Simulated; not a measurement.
Start of a relaxation of fcc La (1 1 1) on silicon (1 1 1) (periodic stack without vacuum, film strained to the substrate, started from cuts of the bulks and a machine-learned relaxation), prepared with a machine-learned potential:

```yaml
crystal:
  lattice:
    - [3.86787, 0.00000, -0.01141]
    - [1.93394, 3.34968, 0.07560]
    - [-1.84427, -0.25362, 24.23575]
  atoms:
    - { symbol: Si, position: [0.12111, 0.03306, 0.07905] }
    - { symbol: Si, position: [0.77098, 0.70385, 0.04982] }
    - { symbol: Si, position: [0.54222, 0.33024, 0.21125] }
    - { symbol: Si, position: [0.18995, 0.00124, 0.17837] }
    - { symbol: Si, position: [0.94731, 0.65248, 0.34139] }
    - { symbol: Si, position: [0.59674, 0.32150, 0.30896] }
    - { symbol: Si, position: [0.34189, 0.98472, 0.47150] }
    - { symbol: Si, position: [0.99233, 0.65286, 0.43893] }
    - { symbol: Si, position: [0.73127, 0.32475, 0.60643] }
    - { symbol: Si, position: [0.37905, 0.99272, 0.56922] }
    - { symbol: La, position: [0.44769, 0.98303, 0.69698] }
    - { symbol: La, position: [0.88434, 0.23682, 0.82982] }
    - { symbol: La, position: [0.38751, 0.38620, 0.96547] }
```

Calculation: PBE (plane waves to 420 eV, PAW). No spin–orbit coupling; the runs are not spin-polarised. Its k-point mesh 9×9×1, Fermi–Dirac width 0.05 eV.

Held fixed: cell quantities a, b, gamma; free forces relaxed under 0.04 eV/Å.

Q: What does it relax into, and how much energy is released?

A: The energy falls by 0.110 eV per cell. The layers settle close to threefold sites, so the end is nearly trigonal; only small leftover displacements make its space group P1.

```yaml
crystal:
  lattice:
    - [3.86787, 0.00006, -0.01311]
    - [1.93411, 3.34793, 0.12947]
    - [-1.85537, 0.14584, 24.09120]
  atoms:
    - { symbol: Si, position: [0.09038, 0.09140, 0.07983] }
    - { symbol: Si, position: [0.73499, 0.76913, 0.04659] }
    - { symbol: Si, position: [0.51265, 0.37932, 0.21072] }
    - { symbol: Si, position: [0.15780, 0.05679, 0.17858] }
    - { symbol: Si, position: [0.93449, 0.66810, 0.34197] }
    - { symbol: Si, position: [0.57921, 0.34575, 0.30925] }
    - { symbol: Si, position: [0.35483, 0.95816, 0.47271] }
    - { symbol: Si, position: [0.00002, 0.63553, 0.44047] }
    - { symbol: Si, position: [0.77840, 0.24687, 0.60785] }
    - { symbol: Si, position: [0.42024, 0.92586, 0.57061] }
    - { symbol: La, position: [0.50627, 0.88298, 0.69994] }
    - { symbol: La, position: [0.92255, 0.17698, 0.83182] }
    - { symbol: La, position: [0.34057, 0.46659, 0.95685] }
```
